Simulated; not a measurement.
Step 4 of a relaxation of a melt-quenched model of amorphous Hf$_{27}$O$_{45}$N$_{6}$. It is a model cell: composition and starting density were chosen by hand, and all elements were melted together.

```yaml
crystal:
  lattice:
    - [10.13148, 0.06018, -0.03401]
    - [0.06018, 9.85293, -0.03043]
    - [-0.03401, -0.03043, 9.82568]
  atoms:
    - { symbol: Hf, position: [0.32291, 0.61305, 0.07646] }
    - { symbol: Hf, position: [0.40420, 0.93414, 0.12097] }
    - { symbol: Hf, position: [0.10010, 0.69326, 0.75837] }
    - { symbol: Hf, position: [0.33063, 0.02658, 0.72016] }
    - { symbol: Hf, position: [0.25197, 0.35546, 0.64332] }
    - { symbol: Hf, position: [0.60812, 0.40970, 0.85630] }
    - { symbol: Hf, position: [0.75829, 0.03044, 0.24982] }
    - { symbol: Hf, position: [0.16141, 0.38509, 0.31094] }
    - { symbol: Hf, position: [0.92127, 0.44677, 0.66227] }
    - { symbol: Hf, position: [0.99865, 0.14991, 0.52334] }
    - { symbol: Hf, position: [0.94302, 0.72765, 0.07030] }
    - { symbol: Hf, position: [0.27170, 0.22135, 0.01474] }
    - { symbol: Hf, position: [0.56895, 0.88915, 0.48909] }
    - { symbol: Hf, position: [0.62028, 0.23126, 0.55648] }
    - { symbol: Hf, position: [0.42472, 0.66965, 0.74278] }
    - { symbol: Hf, position: [0.81192, 0.41104, 0.35474] }
    - { symbol: Hf, position: [0.73569, 0.76125, 0.76934] }
    - { symbol: Hf, position: [0.09048, 0.96779, 0.23642] }
    - { symbol: Hf, position: [0.55791, 0.31740, 0.17434] }
    - { symbol: Hf, position: [0.89932, 0.36463, 0.02217] }
    - { symbol: Hf, position: [0.23872, 0.74385, 0.46555] }
    - { symbol: Hf, position: [0.86912, 0.73794, 0.41358] }
    - { symbol: Hf, position: [0.94511, 0.04639, 0.90575] }
    - { symbol: Hf, position: [0.64995, 0.62874, 0.13273] }
    - { symbol: Hf, position: [0.62229, 0.07766, 0.91091] }
    - { symbol: Hf, position: [0.43992, 0.50477, 0.44452] }
    - { symbol: Hf, position: [0.32821, 0.11310, 0.40148] }
    - { symbol: O, position: [0.47594, 0.39253, 0.63636] }
    - { symbol: O, position: [0.26109, 0.67760, 0.88694] }
    - { symbol: O, position: [0.93133, 0.01256, 0.37991] }
    - { symbol: O, position: [0.90215, 0.64654, 0.75051] }
    - { symbol: O, position: [0.25842, 0.83498, 0.67992] }
    - { symbol: O, position: [0.96789, 0.37204, 0.23398] }
    - { symbol: O, position: [0.21441, 0.03565, 0.08625] }
    - { symbol: O, position: [0.28635, 0.56671, 0.61520] }
    - { symbol: O, position: [0.60703, 0.38445, 0.39973] }
    - { symbol: O, position: [0.24350, 0.57520, 0.33899] }
    - { symbol: O, position: [0.00070, 0.54691, 0.01845] }
    - { symbol: O, position: [0.41542, 0.02036, 0.91765] }
    - { symbol: O, position: [0.53505, 0.84539, 0.73793] }
    - { symbol: O, position: [0.20598, 0.13641, 0.58515] }
    - { symbol: O, position: [0.10246, 0.47157, 0.75030] }
    - { symbol: O, position: [0.73628, 0.23882, 0.23420] }
    - { symbol: O, position: [0.75853, 0.72748, 0.99097] }
    - { symbol: O, position: [0.70258, 0.84243, 0.31691] }
    - { symbol: O, position: [0.62359, 0.59245, 0.74796] }
    - { symbol: O, position: [0.84878, 0.55311, 0.50429] }
    - { symbol: O, position: [0.28515, 0.22761, 0.80880] }
    - { symbol: O, position: [0.24640, 0.79151, 0.15276] }
    - { symbol: O, position: [0.76684, 0.95580, 0.83935] }
    - { symbol: O, position: [0.24361, 0.40451, 0.11225] }
    - { symbol: O, position: [0.44952, 0.53322, 0.91634] }
    - { symbol: O, position: [0.98254, 0.07961, 0.71011] }
    - { symbol: O, position: [0.48016, 0.51260, 0.21757] }
    - { symbol: O, position: [0.82189, 0.39649, 0.82853] }
    - { symbol: O, position: [0.05320, 0.22157, 0.97798] }
    - { symbol: O, position: [0.63369, 0.21684, 0.75817] }
    - { symbol: O, position: [0.50182, 0.26757, 0.98034] }
    - { symbol: O, position: [0.48276, 0.74894, 0.08214] }
    - { symbol: O, position: [0.07314, 0.35956, 0.51768] }
    - { symbol: O, position: [0.02145, 0.83496, 0.90422] }
    - { symbol: O, position: [0.01225, 0.77091, 0.26692] }
    - { symbol: O, position: [0.44258, 0.94726, 0.32226] }
    - { symbol: O, position: [0.91985, 0.96454, 0.11326] }
    - { symbol: O, position: [0.13433, 0.16792, 0.31631] }
    - { symbol: O, position: [0.66519, 0.07636, 0.42905] }
    - { symbol: O, position: [0.79724, 0.17133, 0.97849] }
    - { symbol: O, position: [0.05688, 0.72213, 0.54929] }
    - { symbol: O, position: [0.60864, 0.01239, 0.10616] }
    - { symbol: O, position: [0.20486, 0.93426, 0.40405] }
    - { symbol: O, position: [0.75207, 0.81935, 0.57140] }
    - { symbol: O, position: [0.39741, 0.17979, 0.19879] }
    - { symbol: N, position: [0.32352, 0.32864, 0.43133] }
    - { symbol: N, position: [0.80685, 0.60448, 0.25620] }
    - { symbol: N, position: [0.82961, 0.28122, 0.53917] }
    - { symbol: N, position: [0.45902, 0.06689, 0.57270] }
    - { symbol: N, position: [0.69106, 0.44001, 0.05471] }
    - { symbol: N, position: [0.45083, 0.71218, 0.49842] }
```

The numbers are results of PBE, scalar-relativistic without spin-orbit coupling (plane waves to 420 eV, PAW), not measurements. Sampling: the zone centre alone; Fermi-Dirac width 0.02 eV; no spin polarisation.

### Question
What forces act on the atoms?

### Answer

```tsv
atom	Fx	Fy	Fz
Hf1	0.12	-0.04	-0.04
Hf2	-0.08	-0.01	0.10
Hf3	0.00	-0.01	0.11
Hf4	0.00	-0.03	0.07
Hf5	0.01	-0.03	0.05
Hf6	-0.04	0.22	0.01
Hf7	0.05	-0.04	-0.12
Hf8	0.07	-0.12	-0.01
Hf9	0.09	0.11	0.07
Hf10	0.01	-0.11	-0.05
Hf11	-0.19	-0.19	0.22
Hf12	-0.01	0.00	-0.01
Hf13	-0.07	-0.12	0.11
Hf14	-0.05	0.16	-0.08
Hf15	0.02	0.07	-0.03
Hf16	-0.05	0.02	-0.04
Hf17	0.03	-0.07	0.00
Hf18	0.02	-0.13	-0.05
Hf19	0.01	0.09	0.03
Hf20	0.20	-0.05	0.00
Hf21	0.07	-0.07	0.01
Hf22	-0.01	-0.09	-0.01
Hf23	0.08	-0.04	-0.01
Hf24	0.08	0.19	-0.10
Hf25	0.03	-0.07	-0.02
Hf26	-0.10	-0.09	-0.06
Hf27	-0.10	0.07	0.00
O28	0.00	0.00	0.01
O29	-0.14	0.09	0.06
O30	-0.09	0.05	0.11
O31	-0.01	0.00	-0.04
O32	-0.06	-0.04	0.03
O33	0.07	-0.14	-0.02
O34	0.03	0.04	-0.04
O35	0.06	0.04	0.07
O36	0.02	-0.01	0.10
O37	0.03	0.00	-0.04
O38	0.00	-0.01	-0.06
O39	0.04	0.03	-0.05
O40	-0.04	-0.06	0.03
O41	-0.02	0.08	-0.02
O42	-0.06	-0.04	-0.02
O43	-0.03	0.01	-0.03
O44	-0.11	-0.03	0.01
O45	0.03	-0.11	-0.06
O46	-0.03	0.00	0.01
O47	-0.05	0.05	-0.04
O48	0.01	0.06	0.00
O49	-0.02	0.08	0.02
O50	0.00	0.03	0.03
O51	0.01	0.01	0.00
O52	0.07	-0.13	-0.01
O53	0.00	0.03	-0.03
O54	0.01	0.13	-0.03
O55	-0.04	0.01	-0.01
O56	-0.06	0.00	-0.04
O57	-0.01	0.01	0.12
O58	-0.04	-0.05	-0.04
O59	0.11	-0.08	-0.04
O60	0.01	0.00	-0.05
O61	0.02	-0.02	-0.10
O62	0.12	0.08	0.05
O63	0.09	0.00	-0.08
O64	-0.10	0.07	0.06
O65	-0.01	0.03	0.05
O66	0.03	-0.03	0.07
O67	-0.05	0.11	-0.04
O68	-0.03	0.04	-0.09
O69	-0.04	-0.06	0.05
O70	0.03	0.00	0.04
O71	-0.05	0.00	-0.03
O72	0.02	-0.03	-0.04
N73	0.13	0.00	-0.02
N74	-0.15	0.31	0.19
N75	-0.13	-0.03	-0.09
N76	0.06	0.10	0.01
N77	-0.04	-0.24	-0.04
N78	0.23	0.01	-0.05
```
(forces in eV/Å)
